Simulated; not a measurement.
**Sr on the 1x1 (100) surface of rock-salt TiN (cut with top plane N + Ti), one in a 3x3 cell, started at the site 'top N'**

Host crystal: rock-salt TiN, a metal or without a clear band gap (PBE).

These are PBE (plane waves to 420 eV, PAW) values and carry that method's errors.

Set-up: 73 atoms, 6.5 Å thick at the start under the adsorbate (thin: gaps and levels are the slab's own); mesh 4x4x1; 0.1 eV smearing; dipole correction on; 36 atoms held, the rest relaxed; symmetry of the start imposed; no spin, no spin-orbit, no U, no dispersion correction. At the end it is bonded to N + 4 Ti. In PBE it is, or lies within 0.03 eV of, the lowest of the starts that converged.

- adsorption energy against an atom of fcc Sr: 0.68 eV
- work function of the top face: 2.64 eV
- change of the work function: -0.19 eV
- change of the step from the bottom to the top vacuum level, against the clean slab: -0.22 eV
- energy released by relaxation: 0.13 eV
- height of the binding atom over the mean of the host atoms within 0.3 Å of the top one: 2.671 Å
- nearest host atoms of the binding atom: N at 2.53 Å, Ti at 3.48 Å, Ti at 3.48 Å
- largest move of a host atom: 0.08 Å
- cost: very roughly 40 core-minutes

A negative adsorption energy means that the adsorbate is more stable on the surface than in its reference.
